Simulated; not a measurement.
Where the default PAW files enter, the runs use the earlier of the program's two default sets.

Data:

```yaml
crystal:
  lattice:
    - [3.84928, 0.00000, 0.00000]
    - [0.00000, 3.84928, 0.00000]
    - [1.92464, -1.92464, 2.72185]
  atoms:
    - { symbol: Si, position: [0.75000, 0.75000, 0.50000] }
    - { symbol: Si, position: [0.00000, 0.00000, 0.00000] }
```

Space group of this cell: Fd-3m, diamond. The cell is taken as given.

Calculation: r2SCAN (plane waves, PAW).

The current runs along the normal of the first two printed vectors; no spin-orbit coupling. Scaled by the factor s: the length along the current (ions clamped). The meshes follow the cell: 12×12×12 and 8×8 across at s = 0.97, 12×12×12 and 8×8 across at s = 1.00, 10×10×10 and 8×8 across at s = 1.03.

| s | mean pressure (GPa) | slowest mid-gap decay constant κ (1/Å) |
|---|---|---|
| 0.97 | 3.1 | 0.093 |
| 1.00 | 0.0 | 0.125 |
| 1.03 | -2.7 | ? |

**Question.** Take the slope of the slowest mid-gap decay constant κ against ln s from the two given rows, extrapolate to s = 1.03, and say what the run there gives.

**Answer.** Slope = (0.093 − 0.125) / ln 0.97 = 1.05 1/Å. The line gives 0.125 + (1.05) × ln 1.03 = 0.156 1/Å. The run gives 0.129 1/Å, 0.027 1/Å under the line, 87 % of the predicted step.
